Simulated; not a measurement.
**Response to strain in BaS**

Consider BaS in the rock salt structure (space group Fm-3m, No. 225; a = 6.429 Å). Axes: x, y, z lie along the cube axes.

Strains are applied to the cell and any free atomic positions relax; under biaxial strain the out-of-plane vector relaxes too.

Calculations: DFT with PBE, PAW potentials and a 420 eV plane-wave cutoff, without spin-orbit coupling.

```csv
"biaxial strain, plane normal [001], relaxed out of plane (%)",band gap (eV)
-3,2.11
-2.5,2.13
-2,?
-1.5,2.17
-1,2.19
-0.5,2.21
0,2.23
```

### Question
Fit E_g = E₀ + Dε (ε in %) to the rows shown and predict the withheld row.

### Answer
Least squares on the printed values gives E₀ = 2.23 eV, D = 40.0 meV per % of strain (largest residual 0.00 eV); this predicts 2.15 eV, and the run gives 2.15 eV, in agreement.

Whether these cells are dynamically stable was not tested.
